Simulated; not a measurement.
A run: IrO2 with a change (Li interstitial (started 1.63 Å from the nearest host atom)); r2SCAN (plane waves to 500 eV, PAW, spin-orbit coupling left out).

Input:

Input:
```yaml
crystal:
  lattice:
    - [4.4876941464, 0, -3.1614586829]
    - [0, 4.4876941464, -3.1614586829]
    - [0, 4.4876941464, 3.1614586829]
  atoms:
    - { symbol: Ir, position: [0.002989358, -0.0016567893, -0.0002870827] }
    - { symbol: Ir, position: [0.0026673704, 0.5025916923, 0.4954241184] }
    - { symbol: Ir, position: [0.5072347159, 0.7503162794, 0.7511339935] }
    - { symbol: Ir, position: [0.5022181938, 0.2458063758, 0.243890747] }
    - { symbol: O, position: [0.3091063244, -0.0038070839, 0.3146996207] }
    - { symbol: O, position: [0.3132818969, 0.4966637738, 0.8088596471] }
    - { symbol: O, position: [0.8127539044, 0.4396257993, 0.7521346874] }
    - { symbol: O, position: [0.8082328237, 0.9417076852, 0.2476529336] }
    - { symbol: O, position: [0.1950470555, 0.0581935645, 0.745306856] }
    - { symbol: O, position: [0.1959355444, 0.5472373716, 0.2520691371] }
    - { symbol: O, position: [0.682581154, 0.0040883353, 0.6843993637] }
    - { symbol: O, position: [0.693367717, 0.504900323, 0.183195389] }
    - { symbol: Li, position: [0.0009497308, -0.0097981389, 0.5066624894] }
basis: { ecutwfc: 500, ecutrho_ratio: 4, xc_grid: 4, fft_grid_basis: typed }
kpoints: { mp_grid: { grid: [8, 8, 8] } }
hamiltonian:
  xc: r2scan
  dispersion: none
  pseudopotentials: { kind: paw }
scf: { occupations: { method: fermi_dirac, width: 0.05 }, convergence: { dr2_threshold: 0.0000000013 } }
relax: { f_tol: 0.02, max_steps: 45 }
output: { forces: true, stress: true }
checkpoint: { write: state.ck, write_every: 1000 }
```

Output (explanatory and most iteration lines left out):

```
Relaxation: its limit of steps is 45 (relax.max_steps)
Pseudopotential: Ir, paw, valence charge 17
Pseudopotential: O, paw, valence charge 6
Pseudopotential: Li, paw, valence charge 3
Crystal: 13 atoms, lattice volume = 127.340 Å³
Basis set: ecut = 500 eV, 3151 PW (Γ), exchange–correlation on 180×180×180 points (64 copies of the dense FFT grid, shifted against one another)
Bands: 73, of which v1, the nominal top of the filled ones, is band 60 counted from 1 (59 counted from 0)
Symmetry: 1 space group operations
Space group: P1 (ITA 1), of the structure as read, at distance tolerance 5.0e-5 Å
k-points: 260 of 512 (time reversal used)
Functional: x = r2scan, c = r2scan; τ floored in thin density (d = 2e-4 eV/Å³)
SCF iter   1: F=—  HF=-52539.316817 eV  |F-HF|=—  |Δ(HF+E_count)|=         —  Δρ=1.16e-2  dr2=5.32e-2  dr2_τ=1.25e0  ethr=1.77e-3  ⟨swp⟩=6.0  Hψ=65487  notcnv=0  defer=742
SCF iter   2: F=—  HF=-52539.822544 eV  |F-HF|=—  |Δ(HF+E_count)|=   5.06e-1  Δρ=3.71e-3  dr2=1.55e-2  dr2_τ=1.63e-3  ethr=4.47e-5  ⟨swp⟩=2.1  Hψ=39901  notcnv=0  defer=955
SCF 1 converged in 10 iterations: F = -52539.820590 eV  dr2 = 3.46e-10
relax step   1: F+E_penalty+E_count = -52539.82058986 eV  Δ(F+E_penalty+E_count) = +0.000e0 eV  max|allowed force component| = 2.768e0 eV/Å  Δτ_max = 0.0000 Å  (10 SCF iters, accepted)
Crystal: 13 atoms, lattice volume = 127.340 Å³
SCF iter   1: F=—  HF=-52539.736246 eV  |F-HF|=—  |Δ(HF+E_count)|=         —  Δρ=2.44e-2  dr2=1.87e-1  dr2_τ=3.17e0  ethr=1.57e-4  ⟨swp⟩=1.0  Hψ=63122  notcnv=0  defer=958
SCF iter   2: F=—  HF=-52540.356674 eV  |F-HF|=—  |Δ(HF+E_count)|=   6.20e-1  Δρ=5.43e-3  dr2=4.26e-2  dr2_τ=3.77e-3  ethr=1.57e-4  ⟨swp⟩=3.0  Hψ=37415  notcnv=0  defer=958
SCF 2 converged in 11 iterations: F = -52540.345422 eV  dr2 = 2.00e-10
relax step   2: F+E_penalty+E_count = -52540.34542189 eV  Δ(F+E_penalty+E_count) = -5.248e-1 eV  max|allowed force component| = 1.171e0 eV/Å  Δτ_max = 0.0827 Å  (11 SCF iters, accepted)
Crystal: 13 atoms, lattice volume = 127.340 Å³
SCF iter   1: F=—  HF=-52540.350612 eV  |F-HF|=—  |Δ(HF+E_count)|=         —  Δρ=1.58e-2  dr2=9.06e-2  dr2_τ=1.38e0  ethr=1.23e-3  ⟨swp⟩=4.0  Hψ=41570  notcnv=0  defer=956
SCF iter   2: F=—  HF=-52540.517236 eV  |F-HF|=—  |Δ(HF+E_count)|=   1.67e-1  Δρ=2.86e-3  dr2=9.16e-3  dr2_τ=2.07e-3  ethr=7.62e-5  ⟨swp⟩=2.0  Hψ=35586  notcnv=0  defer=958
SCF 3 converged in 10 iterations: F = -52540.515519 eV  dr2 = 3.38e-10
relax step   3: F+E_penalty+E_count = -52540.51551941 eV  Δ(F+E_penalty+E_count) = -1.701e-1 eV  max|allowed force component| = 3.204e-1 eV/Å  Δτ_max = 0.0874 Å  (10 SCF iters, accepted)
Crystal: 13 atoms, lattice volume = 127.340 Å³
SCF iter   1: F=—  HF=-52540.478120 eV  |F-HF|=—  |Δ(HF+E_count)|=         —  Δρ=1.04e-2  dr2=3.10e-2  dr2_τ=6.30e-1  ethr=4.00e-4  ⟨swp⟩=4.1  Hψ=42727  notcnv=0  defer=956
SCF iter   2: F=—  HF=-52540.552675 eV  |F-HF|=—  |Δ(HF+E_count)|=   7.46e-2  Δρ=1.93e-3  dr2=2.82e-3  dr2_τ=6.22e-4  ethr=2.60e-5  ⟨swp⟩=2.0  Hψ=35444  notcnv=0  defer=956
SCF 4 converged in 10 iterations: F = -52540.552312 eV  dr2 = 1.43e-10
relax step   4: F+E_penalty+E_count = -52540.55231248 eV  Δ(F+E_penalty+E_count) = -3.679e-2 eV  max|allowed force component| = 1.493e-1 eV/Å  Δτ_max = 0.0445 Å  (10 SCF iters, accepted)
Crystal: 13 atoms, lattice volume = 127.340 Å³
SCF iter   1: F=—  HF=-52540.545283 eV  |F-HF|=—  |Δ(HF+E_count)|=         —  Δρ=5.23e-3  dr2=2.10e-2  dr2_τ=1.10e-1  ethr=9.14e-5  ⟨swp⟩=3.2  Hψ=40515  notcnv=0  defer=958
SCF iter   2: F=—  HF=-52540.565368 eV  |F-HF|=—  |Δ(HF+E_count)|=   2.01e-2  Δρ=1.73e-3  dr2=2.82e-3  dr2_τ=5.33e-4  ethr=1.77e-5  ⟨swp⟩=2.0  Hψ=35199  notcnv=0  defer=958
SCF 5 converged in 9 iterations: F = -52540.564928 eV  dr2 = 3.40e-10
relax step   5: F+E_penalty+E_count = -52540.56492815 eV  Δ(F+E_penalty+E_count) = -1.262e-2 eV  max|allowed force component| = 1.540e-1 eV/Å  Δτ_max = 0.0555 Å  (9 SCF iters, accepted)
[...]
Fermi energy:    15.013831 eV
--- Forces (eV/Å), atoms counted from 1 ---
  atom   1  Ir    -0.00602753     0.00514009     0.00334407
  atom   2  Ir     0.00802323    -0.00660609     0.00331501
  atom   3  Ir     0.00620932     0.00153240    -0.00330308
  atom   4  Ir    -0.00750526    -0.00113632    -0.00274371
  atom   5  O      0.00284574     0.00158700     0.00098715
  atom   6  O      0.00152388    -0.00039907     0.00393326
  atom   7  O      0.00039736     0.00125763    -0.00073644
  atom   8  O      0.00193849    -0.00072024    -0.00591702
  atom   9  O     -0.00181400     0.00084922    -0.00500547
  atom  10  O     -0.00104826    -0.00064581    -0.00137998
  atom  11  O     -0.00154465     0.00058566     0.00355264
  atom  12  O     -0.00286352    -0.00116820     0.00097995
  atom  13  Li    -0.00013420    -0.00027921     0.00297098
--- Stress (GPa, compression-positive) ---
       13.190325       0.018054      -0.000247
        0.018117      13.178850      -0.000730
       -0.000247      -0.000730      10.549933
  P = ⅓ Tr σ = 12.3064 GPa (123.064 kbar)
--- Relaxed structure (9 steps of the walk, 9 accepted, 0 SCFs on fresh bases) ---
  atoms:
    - { symbol: Ir, position: [0.005264542485535002, 0.010571577521722064, -0.0012172899717230014] }
    - { symbol: Ir, position: [-0.0012213469196713257, 0.501466064689395, 0.48318920066742693] }
    - { symbol: Ir, position: [0.5145884403357485, 0.7514511397135738, 0.7423535397267591] }
    - { symbol: Ir, position: [0.48947346812990755, 0.2672030437170314, 0.2329901639596914] }
    - { symbol: O, position: [0.3122385898914564, 0.009185973335762366, 0.303379606724292] }
    - { symbol: O, position: [0.3111342441145698, 0.5053767553372831, 0.7925097627181183] }
    - { symbol: O, position: [0.8171555416052482, 0.44580430071631605, 0.7404347409172753] }
    - { symbol: O, position: [0.8019663440240795, 0.9509892767300909, 0.23603478770335362] }
    - { symbol: O, position: [0.2020852794817242, 0.060914766902125356, 0.7460650733388399] }
    - { symbol: O, position: [0.18690039297976666, 0.5716891225089455, 0.23607151244108782] }
    - { symbol: O, position: [0.692923958637274, 0.013590895381584343, 0.6825195062560038] }
    - { symbol: O, position: [0.6918223030643788, 0.503825298835235, 0.1776026265864431] }
    - { symbol: Li, position: [0.0020340313699827354, -0.11619902728906426, 0.6132086691324322] }
```

In so small a cell the defect repeats every few ångströms: this is an ordered compound, not a dilute defect. No Hubbard U is applied, and correlation can decide whether such a compound is a metal. The final runs are not spin-polarised. The cell was made from IrO2 in the rutile structure (space group P4_2/mnm, No. 136) by this change: Li interstitial (started 1.63 Å from the nearest host atom). The defect cell is not spin-polarised.
